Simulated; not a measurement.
BeTe (F-43m), PBEsol with spin-orbit coupling, rigid bands: N_v = 1.26e19 cm⁻³ at 300 K and a hole conductivity mass of 0.383 mₑ.

Task: For 1e17 holes per cm³ at 300 K, place the Fermi level, estimate the Seebeck coefficient of a parabolic band with constant τ, and give mobility and conductivity for τ = 5 fs.

Result: The level lies k_BT ln(N_v/p) = 0.125 eV above the valence-band maximum. S ≈ +(k_B/e)[ln(N_v/p) + 5/2] = 632 μV/K, against 631 μV/K from the full bands (mean over directions). μ = eτ/m = 23.0 cm²/(V·s) and σ = peμ = 0.368 S/cm. τ is assumed, not computed.

Band transport and this doping are assumed; polarons and phonon drag are left out.
